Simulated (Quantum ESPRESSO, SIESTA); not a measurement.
A SIESTA input for a self-consistent single point of PbTiO₃ (P1, 5 atoms in the cell) (DFT, GGA PBE, numerical atomic orbitals DZP, PseudoDojo PBE standard norm-conserving potentials (rewritten from UPF to PSML)):

```
# files in the folder: Ti.psml Pb.psml O.psml (PseudoDojo PBE standard)
SystemName  PbTiO3
SystemLabel siesta

NumberOfAtoms                5
NumberOfSpecies              3
%block ChemicalSpeciesLabel
  1 22 Ti
  2 82 Pb
  3 8 O
%endblock ChemicalSpeciesLabel
LatticeConstant              3.828240 Ang
%block LatticeVectors
     1.000000000    0.000000000    0.000000000
     0.000000000    1.000000000    0.000000000
     0.000000000    0.000000000    1.064102564
%endblock LatticeVectors
AtomicCoordinatesFormat      Ang
%block AtomicCoordinatesAndAtomicSpecies
     1.979778144    1.947383577    2.246319158  1
     0.009053788   -0.069830926   -0.051942984  2
     1.844147429    1.898458670    0.428204742  3
    -0.026943153    1.940167345    2.547866285  3
     1.936323792    0.026181333    2.463554158  3
%endblock AtomicCoordinatesAndAtomicSpecies

XC.functional                GGA
XC.authors                   PBE
PAO.BasisSize                DZP
PAO.EnergyShift              0.005 Ry
MeshCutoff                   350 Ry
%block kgrid.MonkhorstPack
    7   0   0  0.0
    0   7   0  0.0
    0   0   7  0.0
%endblock kgrid.MonkhorstPack
OccupationFunction           FD
ElectronicTemperature        580.23 K

MaxSCFIterations             150
SCF.Mixer.Method             Pulay
SCF.Mixer.Weight             0.25
SCF.Mixer.History            8
SCF.DM.Tolerance             1.0E-05
Diag.ParallelOverK           true
WriteForces                  true
```

Give the Quantum ESPRESSO input for the same structure, mesh, smearing and functional.

This is the input that was run; spellings and numerical settings could be chosen otherwise.

```fortran
&control
 calculation = 'scf'
 prefix = 'pwscf'
 outdir = './out'
 pseudo_dir = './'
 tprnfor = .true.
 tstress = .true.
/
&system
 ibrav = 0
 nat = 5
 ntyp = 3
 ecutwfc = 50
 ecutrho = 400
 occupations = 'smearing'
 smearing = 'fermi-dirac'
 degauss = 0.0036749
/
&electrons
 conv_thr = 1.0d-9
 mixing_beta = 0.3
/
ATOMIC_SPECIES
Ti    47.8670  ti_pbe_v1.4.uspp.F.UPF
Pb   207.2000  pb_pbe_v1.uspp.F.UPF
O     15.9990  o_pbe_v1.2.uspp.F.UPF
CELL_PARAMETERS bohr
   7.2343251393     0.0000000000     0.0000000000
   0.0000000000     7.2343251393     0.0000000000
   0.0000000000     0.0000000000     7.6980639303
ATOMIC_POSITIONS crystal
Ti    0.5171510000    0.5086890000    0.5514280000
Pb    0.0023650000   -0.0182410000   -0.0127510000
O     0.4817220000    0.4959090000    0.1051160000
O    -0.0070380000    0.5068040000    0.6254520000
O     0.5058000000    0.0068390000    0.6047550000
K_POINTS automatic
7 7 7  0 0 0
```

Basis settings and potentials, where a program has them, do not carry over. This input uses DFT, PBE, plane waves, GBRV 1.5 ultrasoft (PBE) pseudopotentials.

The starting cell has typed, rounded lattice constants, without a prior relaxation at this level. Its lattice was rescaled by a random factor within 2.5 % of one. For this run, on top of that: atoms moved at random.
